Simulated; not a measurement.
Ir (Fm-3m) under hydrostatic pressure: resistivity at 300 K by PBEsol, DFPT electron-phonon coupling, linearised Boltzmann equation (plane waves, PAW, scalar-relativistic). The unloaded cell, whose axes the loads refer to:

```cif
data_Ir4
_chemical_formula_sum 'Ir4'
_space_group_name_H-M_alt 'Fm-3m'
_space_group_IT_number 225
_space_group_name_Hall '-F 4 2 3'
_cell_length_a 3.82986
_cell_length_b 3.82986
_cell_length_c 3.82986
_cell_angle_alpha 90.000
_cell_angle_beta 90.000
_cell_angle_gamma 90.000
loop_
_atom_site_label
_atom_site_type_symbol
_atom_site_symmetry_multiplicity
_atom_site_Wyckoff_symbol
_atom_site_fract_x
_atom_site_fract_y
_atom_site_fract_z
_atom_site_occupancy
Ir1 Ir 4 a 0.00000 0.00000 0.00000 1
```
(The calculation used a cell of 1 atom; values per cell refer to that cell.)

```tsv
hydrostatic pressure (GPa)	volume per atom (Å³)	resistivity at 300 K (μΩ·cm)
-4	14.19	4.65
0	14.04	4.40
5	13.87	4.13
15	13.56	?
```

Task: Fit a straight line to ln(resistivity at 300 K) against the load over the rows given, and predict the row at 15 GPa.

Result: The means are x̄ = 0.333 GPa and ȳ = 1.4789; Σ(x − x̄)(y − ȳ) = -0.5350 and Σ(x − x̄)² = 40.67, so the slope is -1.32 % per GPa, and the rows given lie within 0.17 % of the line. At 15 GPa the line gives 3.62 μΩ·cm; the calculation gives 3.68 μΩ·cm, 1.7 % from it.

Metals; harmonic phonons alone scatter; means over directions. Halving the electron mesh moves these values by up to 1 %; q meshes are mostly untested. Spin-orbit coupling is left out. Stresses and pressures are the targets of the relaxation. The structure type is held at every load. Geometry: relaxed with this functional, without spin-orbit coupling.
